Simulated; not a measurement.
# La3In: pressure series

Take La₃In in the Cu3Au type structure (space group Pm-3m, No. 221; a = 5.0746 Å) as the base.

Cell and atoms are relaxed at each pressure.

The values are results of DFT with r2SCAN, PAW potentials and a 500 eV plane-wave cutoff, no SOC, not measurements.

```json
[
 {"pressure (GPa)": "-2", "volume per atom (Å³/atom)": "34.598"},
 {"pressure (GPa)": "-1", "volume per atom (Å³/atom)": "33.569"},
 {"pressure (GPa)": "0", "volume per atom (Å³/atom)": "32.670"},
 {"pressure (GPa)": "0.9", "volume per atom (Å³/atom)": "31.952"},
 {"pressure (GPa)": "2.1", "volume per atom (Å³/atom)": "?"},
 {"pressure (GPa)": "4.5", "volume per atom (Å³/atom)": "29.669"},
 {"pressure (GPa)": "9", "volume per atom (Å³/atom)": "27.645"},
 {"pressure (GPa)": "15", "volume per atom (Å³/atom)": "25.705"},
 {"pressure (GPa)": "22.5", "volume per atom (Å³/atom)": "23.924"}
]
```

Q: Fit the third-order Birch–Murnaghan form P(V) = (3B₀/2)[(V₀/V)^(7/3) − (V₀/V)^(5/3)]·[1 + (3/4)(B₀′ − 4)((V₀/V)^(2/3) − 1)] (squares taken in P) to the rows shown and predict the withheld row.

A: Least squares on the printed values gives V₀ = 32.662 Å³/atom, B₀ = 38.7 GPa, B₀′ = 4.0; this predicts 31.094 Å³/atom, and the run gives 31.103 Å³/atom, 0.009 higher.

Load acts through the strain it causes; cell and atoms are relaxed under it. Whether these cells are dynamically stable was not tested. Competing high-pressure phases were not computed.
